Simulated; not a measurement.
Start of a relaxation of (MgSe)10/(CdS)10 zinc blende (110) superlattice on CdS (MgSe and CdS held in this type, which need not be the stable form):

```xyz
40
Lattice="4.1902 0.0000 0.0000 0.0000 5.9253 0.0000 0.0000 0.0000 42.2619" Properties=species:S:1:pos:R:3 pbc="T T T"
Mg     0.0000     0.0000     0.0000
Se     2.0951     1.4813     0.0000
Mg     2.0951     2.9626     2.1311
Se     0.0000     4.4440     2.1311
Mg     0.0000     0.0000     4.2622
Se     2.0951     1.4813     4.2622
Mg     2.0951     2.9626     6.3932
Se     0.0000     4.4440     6.3932
Mg     0.0000     0.0000     8.5243
Se     2.0951     1.4813     8.5243
Mg     2.0951     2.9626    10.6554
Se     0.0000     4.4440    10.6554
Mg     0.0000     0.0000    12.7865
Se     2.0951     1.4813    12.7865
Mg     2.0951     2.9626    14.9176
Se     0.0000     4.4440    14.9176
Mg     0.0000     0.0000    17.0487
Se     2.0951     1.4813    17.0487
Mg     2.0951     2.9626    19.1798
Se     0.0000     4.4440    19.1798
Cd     0.0000     0.0000    21.2929
S      2.0951     1.4813    21.2929
Cd     2.0951     2.9626    23.3880
S      0.0000     4.4440    23.3880
Cd     0.0000     0.0000    25.4831
S      2.0951     1.4813    25.4831
Cd     2.0951     2.9626    27.5782
S      0.0000     4.4440    27.5782
Cd     0.0000     0.0000    29.6733
S      2.0951     1.4813    29.6733
Cd     2.0951     2.9626    31.7684
S      0.0000     4.4440    31.7684
Cd     0.0000     0.0000    33.8635
S      2.0951     1.4813    33.8635
Cd     2.0951     2.9626    35.9586
S      0.0000     4.4440    35.9586
Cd     0.0000     0.0000    38.0537
S      2.0951     1.4813    38.0537
Cd     2.0951     2.9626    40.1488
S      0.0000     4.4440    40.1488
```

Calculation: PBE (plane waves to 420 eV, PAW). Spin–orbit coupling is left out. Its k-point mesh 6×4×1, Fermi–Dirac width 0.01 eV.

Held fixed: cell quantities a, b, angles; free forces relaxed under 0.02 eV/Å.

Problem. What does it relax into, and how much energy is released?

Solution. The energy falls by 0.124 eV, and the end has space group Pmn2_1, which the start had and the run cannot lower.

```xyz
40
Lattice="4.1902 0.0000 0.0000 0.0000 5.9253 0.0000 0.0000 0.0000 42.3493" Properties=species:S:1:pos:R:3 pbc="T T T"
Mg     0.0000    -0.0767    -0.0618
Se     2.0951     1.4244     0.0032
Mg     2.0951     2.9036     2.1254
Se     0.0000     4.4097     2.0996
Mg     0.0000    -0.0607     4.2462
Se     2.0951     1.4450     4.2620
Mg     2.0951     2.9054     6.4005
Se     0.0000     4.4119     6.3924
Mg     0.0000    -0.0571     8.5356
Se     2.0951     1.4492     8.5416
Mg     2.0951     2.9055    10.6838
Se     0.0000     4.4119    10.6778
Mg     0.0000    -0.0572    12.8190
Se     2.0951     1.4492    12.8270
Mg     2.0951     2.9019    14.9732
Se     0.0000     4.4076    14.9575
Mg     0.0000    -0.0591    17.0940
Se     2.0951     1.4470    17.1198
Mg     2.0951     2.8860    19.2812
Se     0.0000     4.3871    19.2162
Cd     0.0000     0.0466    21.3634
S      2.0951     1.5341    21.3391
Cd     2.0951     3.0141    23.4383
S      0.0000     4.4952    23.4595
Cd     0.0000     0.0524    25.5520
S      2.0951     1.5345    25.5384
Cd     2.0951     3.0112    27.6372
S      0.0000     4.4933    27.6437
Cd     0.0000     0.0481    29.7393
S      2.0951     1.5303    29.7338
Cd     2.0951     3.0107    31.8294
S      0.0000     4.4929    31.8349
Cd     0.0000     0.0485    33.9314
S      2.0951     1.5306    33.9250
Cd     2.0951     3.0150    36.0167
S      0.0000     4.4972    36.0303
Cd     0.0000     0.0515    38.1304
S      2.0951     1.5325    38.1092
Cd     2.0951     3.0092    40.2053
S      0.0000     4.4967    40.2296
```
